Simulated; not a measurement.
Ru vacancy + W on the Ru site in hcp Ru. These are PBE, PAW (plane waves to 420 eV) values and carry that method's errors.

Input file:

Input:
```yaml
crystal:
  lattice:
    - [8.16386403, 0.0, 0.0]
    - [0.0, 9.42681818, 0.0]
    - [0.0, 0.0, 8.58596098]
  atoms:
    - { symbol: W, position: [0.0, 0.3333876, 0.375] }
    - { symbol: Ru, position: [0.1666666667, 0.0833876, 0.375] }
    - { symbol: Ru, position: [0.1666666667, 0.4166124, 0.125] }
    - { symbol: Ru, position: [0.0, 0.1666124, 0.625] }
    - { symbol: Ru, position: [0.0, 0.3333876, 0.875] }
    - { symbol: Ru, position: [0.1666666667, 0.0833876, 0.875] }
    - { symbol: Ru, position: [0.1666666667, 0.4166124, 0.625] }
    - { symbol: Ru, position: [0.0, 0.6666124, 0.125] }
    - { symbol: Ru, position: [0.0, 0.8333876, 0.375] }
    - { symbol: Ru, position: [0.1666666667, 0.5833876, 0.375] }
    - { symbol: Ru, position: [0.1666666667, 0.9166124, 0.125] }
    - { symbol: Ru, position: [0.0, 0.6666124, 0.625] }
    - { symbol: Ru, position: [0.0, 0.8333876, 0.875] }
    - { symbol: Ru, position: [0.1666666667, 0.5833876, 0.875] }
    - { symbol: Ru, position: [0.1666666667, 0.9166124, 0.625] }
    - { symbol: Ru, position: [0.3333333333, 0.1666124, 0.125] }
    - { symbol: Ru, position: [0.3333333333, 0.3333876, 0.375] }
    - { symbol: Ru, position: [0.5, 0.0833876, 0.375] }
    - { symbol: Ru, position: [0.5, 0.4166124, 0.125] }
    - { symbol: Ru, position: [0.3333333333, 0.1666124, 0.625] }
    - { symbol: Ru, position: [0.3333333333, 0.3333876, 0.875] }
    - { symbol: Ru, position: [0.5, 0.0833876, 0.875] }
    - { symbol: Ru, position: [0.5, 0.4166124, 0.625] }
    - { symbol: Ru, position: [0.3333333333, 0.6666124, 0.125] }
    - { symbol: Ru, position: [0.3333333333, 0.8333876, 0.375] }
    - { symbol: Ru, position: [0.5, 0.5833876, 0.375] }
    - { symbol: Ru, position: [0.5, 0.9166124, 0.125] }
    - { symbol: Ru, position: [0.3333333333, 0.6666124, 0.625] }
    - { symbol: Ru, position: [0.3333333333, 0.8333876, 0.875] }
    - { symbol: Ru, position: [0.5, 0.5833876, 0.875] }
    - { symbol: Ru, position: [0.5, 0.9166124, 0.625] }
    - { symbol: Ru, position: [0.6666666667, 0.1666124, 0.125] }
    - { symbol: Ru, position: [0.6666666667, 0.3333876, 0.375] }
    - { symbol: Ru, position: [0.8333333333, 0.0833876, 0.375] }
    - { symbol: Ru, position: [0.8333333333, 0.4166124, 0.125] }
    - { symbol: Ru, position: [0.6666666667, 0.1666124, 0.625] }
    - { symbol: Ru, position: [0.6666666667, 0.3333876, 0.875] }
    - { symbol: Ru, position: [0.8333333333, 0.0833876, 0.875] }
    - { symbol: Ru, position: [0.8333333333, 0.4166124, 0.625] }
    - { symbol: Ru, position: [0.6666666667, 0.6666124, 0.125] }
    - { symbol: Ru, position: [0.6666666667, 0.8333876, 0.375] }
    - { symbol: Ru, position: [0.8333333333, 0.5833876, 0.375] }
    - { symbol: Ru, position: [0.8333333333, 0.9166124, 0.125] }
    - { symbol: Ru, position: [0.6666666667, 0.6666124, 0.625] }
    - { symbol: Ru, position: [0.6666666667, 0.8333876, 0.875] }
    - { symbol: Ru, position: [0.8333333333, 0.5833876, 0.875] }
    - { symbol: Ru, position: [0.8333333333, 0.9166124, 0.625] }
  host:
    repeats: [3, 2, 2]
    atoms:
      - { symbol: Ru, position: [0.0, 0.3332248, 0.25] }
      - { symbol: Ru, position: [0.0, 0.6667752, 0.75] }
      - { symbol: Ru, position: [0.5, 0.1667752, 0.75] }
      - { symbol: Ru, position: [0.5, 0.8332248, 0.25] }
basis:
  ecutwfc: 420
  ecutrho_ratio: 4
  xc_grid: 2
kpoints:
  mp_grid: { grid: [4, 4, 4], shift: [0.5, 0.5, 0.5] }
hamiltonian:
  xc: pbe
  dispersion: none
  pseudopotentials: { paw: { folder: ./paw }, kind: paw }
scf:
  n_extra_bands: 85
  occupations: { method: fermi_dirac, width: 0.05 }
relax:
  f_tol: 0.02
  max_steps: 90
checkpoint:
  write: qp0m0.run
  write_every: 1000
output:
  forces: true
```

Log, shortened and rounded:

```
Relaxation: its limit of steps is 90 (relax.max_steps)
WARN dft: RAYON_NUM_THREADS=8 ignored (pool sized by the plan → 8); use --threads N
Pseudopotentials: kind: paw
Pseudopotential: W, paw, valence charge 14
Pseudopotential: Ru, paw, valence charge 16
Functional definition: PBE
Crystal: 47 atoms, lattice volume = 660.769 Å³
Basis set: ecut = 420 eV, 12969 PW (Γ), exchange–correlation on 120×128×120 points (8 copies of the dense FFT grid, shifted against one another)
Bands: 460, of which v1, the nominal top of the filled ones, is band 375 counted from 1 (374 counted from 0)
Symmetry: 2 space group operations
Space group: Pm (ITA 6), of the structure as read, at distance tolerance 8.7e-5 Å
k-points: 16 of 64 (time reversal used)
Initial density: superposition of atomic densities (chi_scale 0.1, normalization cell, long waves kept (reshape's long-wave potential 0.04 eV rms))
Initial wavefunctions: pseudopotential atomic-orbital guess
Eigensolver: davidson
Functional: x = pbe(κ = 0.804, μ = 0.219515), c = pbe(β = 0.066725)
SCF iter   1: F=—  HF=-280834.263822 eV  |F-HF|=—  |Δ(HF+E_count)|=         —  Δρ=1.20e-1  dr2=9.58e1  ethr=3.10e-3  ⟨swp⟩=5.0  Hψ=27142  notcnv=0  defer=166
all-band conjugate gradients solve this SCF's bands
preconditioner: auto → Kerker (q_TF=auto, 2.787 Å⁻¹)
SCF iter   2: F=—  HF=-280811.342053 eV  |F-HF|=—  |Δ(HF+E_count)|=    2.29e1  Δρ=5.82e-2  dr2=2.25e1  ethr=3.10e-3  ⟨swp⟩=3.0  Hψ=14460  notcnv=0  defer=612
SCF iter   3: F=—  HF=-280805.111625 eV  |F-HF|=—  |Δ(HF+E_count)|=    6.23e0  Δρ=9.35e-3  dr2=4.95e-1  ethr=3.00e-3  ⟨swp⟩=2.9  Hψ=11524  notcnv=0  defer=603
SCF iter   4: F=—  HF=-280805.138171 eV  |F-HF|=—  |Δ(HF+E_count)|=   2.65e-2  Δρ=1.31e-3  dr2=4.11e-2  ethr=6.60e-5  ⟨swp⟩=3.0  Hψ=9263  notcnv=0  defer=478
SCF iter   5: F=—  HF=-280805.136058 eV  |F-HF|=—  |Δ(HF+E_count)|=   2.11e-3  Δρ=4.14e-4  dr2=4.22e-3  ethr=5.48e-6  ⟨swp⟩=2.8  Hψ=9738  notcnv=0  defer=478
SCF iter   6: F=—  HF=-280805.134886 eV  |F-HF|=—  |Δ(HF+E_count)|=   1.17e-3  Δρ=1.68e-4  dr2=8.36e-4  ethr=5.63e-7  ⟨swp⟩=2.0  Hψ=9077  notcnv=0  defer=478
SCF iter   7: F=—  HF=-280805.134810 eV  |F-HF|=—  |Δ(HF+E_count)|=   7.63e-5  Δρ=7.32e-5  dr2=7.26e-5  ethr=1.12e-7  ⟨swp⟩=2.0  Hψ=9102  notcnv=0  defer=478
SCF iter   8: F=-280805.134819 eV  HF=-280805.134819 eV  |F-HF|=2.08e-7  |Δ(HF+E_count)|=   8.96e-6  Δρ=2.18e-5  dr2=6.01e-6  ethr=1.33e-9  ⟨swp⟩=4.0  Hψ=22509  notcnv=0
SCF 1 converged in 8 iterations: F = -280805.134819 eV  dr2 = 6.01e-6
relax step   1: F+E_penalty+E_count = -280805.13481896 eV  Δ(F+E_penalty+E_count) = +0.000e0 eV  max|allowed force component| = 5.176e-1 eV/Å  Δτ_max = 0.0000 Å  (8 SCF iters, dr2 threshold 1.00e-5 eV, accepted)
relax step   2: F+E_penalty+E_count = -280805.21714103 eV  Δ(F+E_penalty+E_count) = -8.232e-2 eV  max|allowed force component| = 2.682e-1 eV/Å  Δτ_max = 0.0680 Å  (6 SCF iters, dr2 threshold 1.67e-5 eV, accepted)
relax step   3: F+E_penalty+E_count = -280805.23798846 eV  Δ(F+E_penalty+E_count) = -2.085e-2 eV  max|allowed force component| = 3.527e-2 eV/Å  Δτ_max = 0.0177 Å  (6 SCF iters, dr2 threshold 4.50e-6 eV, accepted)
relax step   4: F+E_penalty+E_count = -280805.23812946 eV  Δ(F+E_penalty+E_count) = -1.410e-4 eV  max|allowed force component| = 4.978e-2 eV/Å  Δτ_max = 0.0056 Å  (6 SCF iters, accepted)
relax step   5: F+E_penalty+E_count = -280805.23881163 eV  Δ(F+E_penalty+E_count) = -6.822e-4 eV  max|allowed force component| = 9.559e-3 eV/Å  Δτ_max = 0.0043 Å  (6 SCF iters, accepted)
the relaxation is at rest under the 2 symmetry operations that the run kept from its start: a minimum is not shown …
SCF converged after 6 iterations
Free energy (F): -280805.238812 eV
Harris-Foulkes:  -280805.238812 eV  (|F-HF|=1.98e-9)
Internal energy: -280804.870728 eV  (E = F + TS)
E sigma→0 (E₀):  -280805.054770 eV
Entropy (-TS):   -0.368084 eV (-7.832 meV/atom)
Fermi energy:    22.406103 eV
--- Per-component energies (eV) ---
  E_band       = -3286.701970
  E_kinetic    = 21561.945877
  E_local      = -62305.051478  (includes V_loc(G=0)·N_el)
  E_nonlocal   = 18951.900030
  E_hartree    = 20965.555189
  E_xc         = -8079.493791
  E_vxc        = -10109.422766  (∫ρ·V_xc dr)
  E_paw        = -169645.110186  (= ΣΔE_a)
  E_vpaw       = -13317.215893  (= ΣTr[D̂ρ^β])
  E_aug_tail   = 0.029176  (compensation charges beyond the density's cutoff)
  E_ewald      = -102254.645544
  E_smearing   = -0.368084  (= −TS)
  E_closure    = -0.000000  (closes the sum)
  Σ components = -280805.238812   (vs F -280805.238812, Δ=0.00e0)
  [band-id]    e_kinetic+e_local+e_nonlocal+2·e_hartree+e_vxc+e_vpaw+e_augmentation_tail = -3286.704676   (vs E_band -3286.701970, Δ=-2.71e-3)
--- Forces (eV/Å), atoms counted from 1 ---
  atom   1  W     -0.00000000     0.00632721     0.00036763
  atom   2  Ru     0.00067856    -0.00032387     0.00242244
  atom   3  Ru    -0.00005920     0.00072252    -0.00271655
  atom   4  Ru    -0.00000000     0.00892099    -0.00050960
  atom   5  Ru    -0.00000000    -0.00233183    -0.00955929
  atom   6  Ru    -0.00061800    -0.00082117     0.00697036
  atom   7  Ru    -0.00608918    -0.00423181    -0.00236356
  atom   8  Ru     0.00000000    -0.00298047     0.00493792
  atom   9  Ru     0.00000000     0.00016650     0.00511151
  atom  10  Ru    -0.00335161    -0.00214975     0.00127894
  atom  11  Ru    -0.00158279    -0.00191953     0.00784731
  atom  12  Ru     0.00000000     0.00198999    -0.00314898
  atom  13  Ru    -0.00000000     0.00547638     0.00160423
  atom  14  Ru     0.00358695     0.00166747     0.00277539
  atom  15  Ru     0.00105890     0.00340923    -0.00323416
  atom  16  Ru    -0.00120042     0.00065018     0.00317107
  atom  17  Ru    -0.00066274    -0.00145339     0.00221803
  atom  18  Ru    -0.00000000     0.00732009    -0.00086783
  atom  19  Ru     0.00000000    -0.00005667    -0.00404450
  atom  20  Ru     0.00436089    -0.00595914    -0.00845195
  atom  21  Ru     0.00225499     0.00205844     0.00518950
  atom  22  Ru    -0.00000000    -0.00283651    -0.00336150
  atom  23  Ru     0.00000000    -0.00087650     0.00277712
  atom  24  Ru     0.00230218    -0.00064770    -0.00295978
  atom  25  Ru    -0.00203924    -0.00082416    -0.00646363
  atom  26  Ru     0.00000000     0.00320340     0.00061268
  atom  27  Ru     0.00000000     0.00005119    -0.00267383
  atom  28  Ru    -0.00047569     0.00014083     0.00138615
  atom  29  Ru     0.00186317    -0.00190822    -0.00201548
  atom  30  Ru    -0.00000000     0.00048492     0.00058617
  atom  31  Ru     0.00000000    -0.00167690    -0.00193651
  atom  32  Ru     0.00120042     0.00065018     0.00317107
  atom  33  Ru     0.00066274    -0.00145339     0.00221803
  atom  34  Ru    -0.00067856    -0.00032387     0.00242244
  atom  35  Ru     0.00005920     0.00072252    -0.00271655
  atom  36  Ru    -0.00436089    -0.00595914    -0.00845195
  atom  37  Ru    -0.00225499     0.00205844     0.00518950
  atom  38  Ru     0.00061800    -0.00082117     0.00697036
  atom  39  Ru     0.00608918    -0.00423181    -0.00236356
  atom  40  Ru    -0.00230218    -0.00064770    -0.00295978
  atom  41  Ru     0.00203924    -0.00082416    -0.00646363
  atom  42  Ru     0.00335161    -0.00214975     0.00127894
  atom  43  Ru     0.00158279    -0.00191953     0.00784731
  atom  44  Ru     0.00047569     0.00014083     0.00138615
  atom  45  Ru    -0.00186317    -0.00190822    -0.00201548
  atom  46  Ru    -0.00358695     0.00166747     0.00277539
  atom  47  Ru    -0.00105890     0.00340923    -0.00323416
  max |Σ_I F_I| component: 3.40e-6 eV/Å
--- Band table ---
  band table: none
--- Relaxed structure (5 steps of the walk, 5 accepted, 0 SCFs on fresh bases) ---
  F+E_penalty+E_count = -280805.23881163 eV   max|allowed force component| = 9.559e-3 eV/Å
  atoms:
    - { symbol: W, position: [7.03081e-21, 0.327906, 0.369143] }
    - { symbol: Ru, position: [0.164415, 0.085418, 0.374582] }
    - { symbol: Ru, position: [0.166992, 0.415731, 0.123732] }
    - { symbol: Ru, position: [5.42615e-19, 0.165499, 0.628525] }
    - { symbol: Ru, position: [3.01846e-19, 0.330428, 0.874437] }
    - { symbol: Ru, position: [0.164042, 0.085824, 0.877674] }
    - { symbol: Ru, position: [0.165169, 0.416078, 0.624586] }
    - { symbol: Ru, position: [-4.43365e-20, 0.666375, 0.124460] }
    - { symbol: Ru, position: [-1.91171e-19, 0.835473, 0.375753] }
    - { symbol: Ru, position: [0.165620, 0.584372, 0.375366] }
    - { symbol: Ru, position: [0.166202, 0.917780, 0.124834] }
    - { symbol: Ru, position: [-1.07355e-19, 0.667133, 0.624752] }
    - { symbol: Ru, position: [-2.40607e-19, 0.835133, 0.874957] }
    - { symbol: Ru, position: [0.165548, 0.584386, 0.874051] }
    - { symbol: Ru, position: [0.167431, 0.918324, 0.625843] }
    - { symbol: Ru, position: [0.335786, 0.166605, 0.124716] }
    - { symbol: Ru, position: [0.334639, 0.332451, 0.375862] }
    - { symbol: Ru, position: [0.500000, 0.082112, 0.375441] }
    - { symbol: Ru, position: [0.500000, 0.417035, 0.124996] }
    - { symbol: Ru, position: [0.332022, 0.165867, 0.624447] }
    - { symbol: Ru, position: [0.332909, 0.332169, 0.875010] }
    - { symbol: Ru, position: [0.500000, 0.082607, 0.874711] }
    - { symbol: Ru, position: [0.500000, 0.416196, 0.625765] }
    - { symbol: Ru, position: [0.329990, 0.666947, 0.125004] }
    - { symbol: Ru, position: [0.333515, 0.832375, 0.374650] }
    - { symbol: Ru, position: [0.500000, 0.584215, 0.375431] }
    - { symbol: Ru, position: [0.500000, 0.915969, 0.125137] }
    - { symbol: Ru, position: [0.333058, 0.666403, 0.625212] }
    - { symbol: Ru, position: [0.333747, 0.832754, 0.875137] }
    - { symbol: Ru, position: [0.500000, 0.583899, 0.874742] }
    - { symbol: Ru, position: [0.500000, 0.916439, 0.625339] }
    - { symbol: Ru, position: [0.664214, 0.166605, 0.124716] }
    - { symbol: Ru, position: [0.665361, 0.332451, 0.375862] }
    - { symbol: Ru, position: [0.835585, 0.085418, 0.374582] }
    - { symbol: Ru, position: [0.833008, 0.415731, 0.123732] }
    - { symbol: Ru, position: [0.667978, 0.165867, 0.624447] }
    - { symbol: Ru, position: [0.667091, 0.332169, 0.875010] }
    - { symbol: Ru, position: [0.835958, 0.085824, 0.877674] }
    - { symbol: Ru, position: [0.834831, 0.416078, 0.624586] }
    - { symbol: Ru, position: [0.670010, 0.666947, 0.125004] }
    - { symbol: Ru, position: [0.666485, 0.832375, 0.374650] }
    - { symbol: Ru, position: [0.834380, 0.584372, 0.375366] }
    - { symbol: Ru, position: [0.833798, 0.917780, 0.124834] }
    - { symbol: Ru, position: [0.666942, 0.666403, 0.625212] }
    - { symbol: Ru, position: [0.666253, 0.832754, 0.875137] }
    - { symbol: Ru, position: [0.834452, 0.584386, 0.874051] }
    - { symbol: Ru, position: [0.832569, 0.918324, 0.625843] }
```
